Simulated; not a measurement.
```yaml
crystal:
  lattice:
    - [4.23695, 0.00000, 0.00000]
    - [-2.11848, 3.66931, 0.00000]
    - [0.00000, 0.00000, 51.90105]
  atoms:
    - { symbol: Hg, position: [0.00000, 0.00000, 0.99997] }
    - { symbol: S, position: [0.00000, 0.00000, 0.05007] }
    - { symbol: Hg, position: [0.66667, 0.33333, 0.06667] }
    - { symbol: S, position: [0.66667, 0.33333, 0.11668] }
    - { symbol: Hg, position: [0.33333, 0.66667, 0.13329] }
    - { symbol: S, position: [0.33333, 0.66667, 0.18332] }
    - { symbol: Hg, position: [0.00000, 0.00000, 0.19996] }
    - { symbol: S, position: [0.00000, 0.00000, 0.25006] }
    - { symbol: Hg, position: [0.33333, 0.66667, 0.26665] }
    - { symbol: S, position: [0.33333, 0.66667, 0.31666] }
    - { symbol: Hg, position: [0.66667, 0.33333, 0.33330] }
    - { symbol: S, position: [0.66667, 0.33333, 0.38340] }
    - { symbol: Hg, position: [0.33333, 0.66667, 0.40000] }
    - { symbol: S, position: [0.33333, 0.66667, 0.45001] }
    - { symbol: Hg, position: [0.00000, 0.00000, 0.46663] }
    - { symbol: S, position: [0.00000, 0.00000, 0.51665] }
    - { symbol: Hg, position: [0.66667, 0.33333, 0.53329] }
    - { symbol: S, position: [0.66667, 0.33333, 0.58339] }
    - { symbol: Hg, position: [0.00000, 0.00000, 0.59999] }
    - { symbol: S, position: [0.00000, 0.00000, 0.65000] }
    - { symbol: Hg, position: [0.33333, 0.66667, 0.66664] }
    - { symbol: S, position: [0.33333, 0.66667, 0.71674] }
    - { symbol: Hg, position: [0.00000, 0.00000, 0.73334] }
    - { symbol: S, position: [0.00000, 0.00000, 0.78335] }
    - { symbol: Hg, position: [0.66667, 0.33333, 0.79996] }
    - { symbol: S, position: [0.66667, 0.33333, 0.84999] }
    - { symbol: Hg, position: [0.33333, 0.66667, 0.86662] }
    - { symbol: S, position: [0.33333, 0.66667, 0.91673] }
    - { symbol: Hg, position: [0.66667, 0.33333, 0.93332] }
    - { symbol: S, position: [0.66667, 0.33333, 0.98333] }
```

Computed with PBE (plane waves to 420 eV, PAW). No spin–orbit coupling; with elements this heavy it can move edges by tenths of an eV. Its k-point mesh 12×12×1, Fermi–Dirac width 0.01 eV.

**Question.** Which polytype is this, and how does it compare with the cubic form?

**Answer.** HgS 15R (hcchc), stacking ACBABCBACABACBC, hexagonality 40 %, space group R3m (a stacking that need not occur in nature); +1.2 meV/atom against 3C, layer spacing over a = 0.8166 (ideal 0.8165).
